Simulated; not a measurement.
Structure of amorphous Si57N76 on silicon (001) (periodic cell): Atoms 1 to 64 are the crystal's; the lateral cell is the crystal's, and c was relaxed.

```
CELL_PARAMETERS angstrom
     10.94000     0.00000     0.00000
      0.00000    10.94000     0.00000
      0.00000     0.00000    24.87479
ATOMIC_POSITIONS crystal
  Si 0.20042 0.09156 0.98315
  Si 0.34273 0.36770 0.01418
  Si 0.14667 0.63301 0.95453
  Si 0.35475 0.84574 0.96946
  Si 0.67331 0.16038 0.00657
  Si 0.86124 0.28023 0.02123
  Si 0.73166 0.66890 0.01178
  Si 0.95021 0.97124 0.02470
  Si 0.00611 0.17520 0.06843
  Si 0.27768 0.98197 0.06478
  Si 0.00478 0.70817 0.02713
  Si 0.22024 0.50223 0.06433
  Si 0.50393 0.25151 0.05656
  Si 0.75001 0.99949 0.06383
  Si 0.48237 0.76219 0.06694
  Si 0.76217 0.43828 0.06407
  Si 0.11826 0.34394 0.11410
  Si 0.39315 0.12047 0.11316
  Si 0.12208 0.88745 0.11284
  Si 0.37003 0.61407 0.11477
  Si 0.61195 0.36013 0.11974
  Si 0.85813 0.10976 0.12985
  Si 0.62993 0.86612 0.11930
  Si 0.85289 0.59376 0.11533
  Si 0.99186 0.97838 0.17640
  Si 0.25243 0.22776 0.16838
  Si 0.00510 0.48412 0.16940
  Si 0.24850 0.74751 0.16535
  Si 0.51344 0.00054 0.17109
  Si 0.73764 0.24620 0.17906
  Si 0.49272 0.48997 0.17191
  Si 0.74725 0.72651 0.17454
  Si 0.12233 0.10699 0.22589
  Si 0.38130 0.34724 0.22232
  Si 0.15414 0.60382 0.22215
  Si 0.37742 0.87910 0.21919
  Si 0.63133 0.10556 0.23462
  Si 0.86743 0.37363 0.22847
  Si 0.61996 0.60565 0.22994
  Si 0.88341 0.84011 0.23114
  Si 0.98701 0.23126 0.27630
  Si 0.25902 0.99377 0.28097
  Si 0.03282 0.72167 0.27869
  Si 0.26849 0.46168 0.28191
  Si 0.49740 0.23200 0.28350
  Si 0.76236 0.97272 0.28560
  Si 0.50746 0.75712 0.27298
  Si 0.74187 0.48368 0.29081
  Si 0.09800 0.37647 0.32302
  Si 0.35557 0.13598 0.34025
  Si 0.16051 0.84217 0.33236
  Si 0.38968 0.66784 0.33727
  Si 0.61602 0.35232 0.34145
  Si 0.87734 0.10572 0.34000
  Si 0.62751 0.85682 0.33870
  Si 0.99039 0.56314 0.33969
  Si 0.04304 0.99532 0.38097
  Si 0.18988 0.25644 0.38950
  Si 0.18814 0.40015 0.46323
  Si 0.30544 0.67709 0.43099
  Si 0.50632 0.00923 0.38161
  Si 0.72092 0.20368 0.39841
  Si 0.47290 0.47608 0.39155
  Si 0.79788 0.64453 0.39919
  Si 0.47830 0.18208 0.80328
  Si 0.20871 0.59220 0.83010
  Si 0.94037 0.99843 0.92583
  Si 0.10790 0.06188 0.47378
  Si 0.10166 0.79518 0.47028
  Si 0.36692 0.84987 0.78577
  Si 0.02152 0.10217 0.55865
  Si 0.78678 0.67279 0.73079
  Si 0.89388 0.14774 0.71457
  Si 0.35801 0.92994 0.48631
  Si 0.76537 0.48995 0.59597
  Si 0.87604 0.25520 0.90884
  Si 0.75185 0.24348 0.52920
  Si 0.32825 0.03582 0.82633
  Si 0.01760 0.35452 0.67855
  Si 0.12503 0.39925 0.86631
  Si 0.62588 0.96403 0.46840
  Si 0.65191 0.50895 0.74051
  Si 0.92187 0.30400 0.79384
  Si 0.11181 0.83767 0.59652
  Si 0.30332 0.45981 0.61031
  Si 0.58348 0.67174 0.65764
  Si 0.63773 0.19489 0.90959
  Si 0.78823 0.56229 0.82906
  Si 0.57132 0.27494 0.70210
  Si 0.59132 0.76621 0.94604
  Si 0.86473 0.85357 0.81243
  Si 0.39083 0.58382 0.91696
  Si 0.12507 0.16360 0.86882
  Si 0.99719 0.46775 0.49383
  Si 0.79767 0.34535 0.66585
  Si 0.02576 0.79444 0.75368
  Si 0.03940 0.52885 0.76759
  Si 0.19107 0.19702 0.74846
  Si 0.76500 0.07152 0.60475
  Si 0.51741 0.64132 0.83356
  Si 0.99303 0.61779 0.65977
  Si 0.70113 0.09287 0.79097
  Si 0.24059 0.94818 0.68403
  Si 0.39525 0.44786 0.49948
  Si 0.52632 0.63910 0.56128
  Si 0.03026 0.01250 0.67593
  Si 0.34607 0.28568 0.92508
  Si 0.67662 0.42572 0.47358
  Si 0.49323 0.09266 0.57350
  Si 0.00564 0.62582 0.42905
  Si 0.59362 0.69123 0.44535
  Si 0.41854 0.02749 0.91199
  Si 0.19243 0.25559 0.63759
  Si 0.50783 0.99624 0.70505
  Si 0.42297 0.43013 0.69142
  Si 0.79135 0.45457 0.94028
  Si 0.03040 0.62623 0.56076
  Si 0.87834 0.72926 0.91767
  Si 0.29332 0.18122 0.53824
  Si 0.41417 0.88354 0.60541
  Si 0.61976 0.85420 0.75220
  N  0.02012 0.25789 0.73947
  N  0.36903 0.92343 0.72077
  N  0.10350 0.89154 0.71065
  N  0.83192 0.17485 0.77925
  N  0.15293 0.45313 0.80280
  N  0.83219 0.57576 0.89540
  N  0.26237 0.73680 0.36620
  N  0.87161 0.16058 0.55863
  N  0.91411 0.35481 0.96128
  N  0.53668 0.64914 0.90444
  N  0.26237 0.05779 0.49195
  N  0.26914 0.79632 0.47433
  N  0.83448 0.10758 0.90796
  N  0.73738 0.93925 0.78510
  N  0.36700 0.85636 0.03890
  N  0.99893 0.28265 0.85754
  N  0.51270 0.77796 0.79494
  N  0.70199 0.56870 0.44455
  N  0.51705 0.42210 0.45803
  N  0.05117 0.50156 0.69986
  N  0.25780 0.89086 0.61927
  N  0.82683 0.56140 0.34016
  N  0.46864 0.18415 0.91980
  N  0.64012 0.15024 0.56200
  N  0.10294 0.67315 0.78767
  N  0.36378 0.59062 0.84504
  N  0.57762 0.71746 0.01438
  N  0.47998 0.74233 0.61404
  N  0.73057 0.33184 0.89960
  N  0.09894 0.68988 0.62199
  N  0.26798 0.23859 0.98424
  N  0.14622 0.54208 0.89636
  N  0.08296 0.08494 0.92582
  N  0.90618 0.86492 0.88031
  N  0.48473 0.01398 0.63706
  N  0.93047 0.70997 0.70889
  N  0.78951 0.18252 0.66414
  N  0.04710 0.93022 0.44526
  N  0.00775 0.71434 0.95704
  N  0.69657 0.36422 0.72292
  N  0.02233 0.97455 0.60786
  N  0.22533 0.28430 0.88095
  N  0.75089 0.76362 0.95560
  N  0.80271 0.70765 0.80088
  N  0.56768 0.13062 0.74151
  N  0.05766 0.77798 0.53530
  N  0.90736 0.56838 0.60372
  N  0.73057 0.51173 0.99972
  N  0.52734 0.55412 0.70037
  N  0.36902 0.50986 0.33475
  N  0.38171 0.43478 0.94741
  N  0.29329 0.52406 0.45323
  N  0.61212 0.14133 0.84266
  N  0.72272 0.40277 0.54062
  N  0.68549 0.76486 0.39292
  N  0.12352 0.59567 0.02406
  N  0.74309 0.28115 0.45890
  N  0.04286 0.85126 0.05182
  N  0.41922 0.51835 0.55994
  N  0.89603 0.46396 0.79372
  N  0.29528 0.98586 0.95170
  N  0.67369 0.76144 0.70075
  N  0.29608 0.69903 0.94831
  N  0.09926 0.13453 0.41071
  N  0.86068 0.68380 0.05446
  N  0.65324 0.60110 0.60235
  N  0.49446 0.88974 0.93467
  N  0.29621 0.32697 0.50872
  N  0.17395 0.10177 0.68531
  N  0.46256 0.64592 0.40500
  N  0.63061 0.53604 0.80998
  N  0.15481 0.18688 0.57629
  N  0.63186 0.07756 0.41512
  N  0.44782 0.94565 0.54367
  N  0.47482 0.92747 0.44019
  N  0.17684 0.09293 0.81056
```

These are PBE, scalar-relativistic without spin-orbit coupling (plane waves to 420 eV, PAW) values and carry that method's errors.

The film was packed at random, melted and quenched on the CHGNet potential while the crystal's atoms were held, annealed with the faces free, and all was then relaxed with DFT. N atoms were pushed apart under 1.9 Å during the dynamics, to hinder bonds among them. The hot cell started wider than the set density and was brought back towards it in steps. It is the lowest in DFT energy of 8 quenches. It is a model cell: composition and starting density were chosen by hand. No dispersion term was used.

Bonds are counted up to Si-Si 2.60 Å, Si-N 2.14 Å, N-N 1.70 Å. Two cations that share two anions don't count as bonded, nor two that share one unless they lie closer than Si-Si 2.38 Å.

Q: Which bonds join crystal and film, and how many per nm² of interface (two interfaces a cell)?

A: Si-N: 57 (23.8 per nm²), Si-Si: 5 (2.1 per nm²).

Q: Give the coordination and bond lengths of the film's atoms.

A: 
```json
{
 "Mean coordination of Si by anions": "3.07 (2 with 0, 3 with 1, 7 with 2, 22 with 3, 23 with 4); 39 close contacts or bonds to cations besides",
 "Mean coordination of N": "3.05 (1 with 2, 70 with 3, 5 with 4)",
 "Mean Si-N bond": "1.785 Å (spread 0.061 Å)",
 "Mean Si-Si bond": "2.382 Å (spread 0.060 Å)",
 "Bond angle at Si": "mean 108.3°, spread 13.4°",
 "Bond angle at N": "mean 116.1°, spread 17.9°"
}
```
